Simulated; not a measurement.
Consider the following.

```
CdSe
1.0
    4.33730     0.00000     0.00000
   -2.16865     3.75621     0.00000
    0.00000     0.00000     7.08321
Cd Se
2 2
Direct
  0.66667   0.33333   0.00038
  0.33333   0.66667   0.50038
  0.66667   0.33333   0.62482
  0.33333   0.66667   0.12482
```

No spin polarisation.

The values are results of PBE (PAW, scalar-relativistic without spin-orbit coupling), earlier PAW set, not measurements. Settings: 9×9×5 k-points, 0.05 eV Fermi–Dirac smearing.

Predict the electron mass (principal values).

0.060, 0.063, 0.063 mₑ (at Γ).

What gap character does the calculation give?

Direct at Γ.

Load acts through the strain it causes; cell and atoms are relaxed under it. Effective masses come from finite differences of ±0.01 Å⁻¹. Stability against distortions was not tested. The cell was made from CdSe in the wurtzite structure (space group P6_3mc, No. 186) by this change: pressure 1.5 GPa.
